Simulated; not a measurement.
An input (r2SCAN, PAW, cutoff 500 eV, no SOC):

Input:
```yaml
crystal:
  lattice:
    - [0, 2.5610374426, 2.5610374426]
    - [2.5809104531, -0.0198730105, 2.5809104531]
    - [2.5809104531, 2.5809104531, -0.0198730105]
  atoms:
    - { symbol: Se, position: [0.75, 0.75, 0.75] }
    - { symbol: Be, position: [0, 0, 0] }
basis: { ecutwfc: 500, ecutrho_ratio: 4, xc_grid: 4, fft_grid_basis: typed }
kpoints: { mp_grid: { grid: [11, 11, 11] } }
hamiltonian:
  xc: r2scan
  dispersion: none
  pseudopotentials: { kind: paw }
scf: { occupations: { method: fermi_dirac, width: 0.05 }, convergence: { dr2_threshold: 0.0000000002 } }
relax: { f_tol: 0.005, max_steps: 50 }
output: { forces: true, stress: true }
checkpoint: { write: state.ck, write_every: 1000 }
```

**Question.** Which symmetry and how many k-points will the program report, and about how many plane waves at Γ?

**Answer.** Space group Imm2 (ITA 44) with 4 operations, k-points 216 of 1331, and 881 plane waves at Γ.

The cells carry an imposed strain or load. Whether these cells are dynamically stable was not tested. The cell was made from BeSe in the zinc blende structure (space group F-43m, No. 216) by this change: tensor shear ε_yz = −0.77 %.
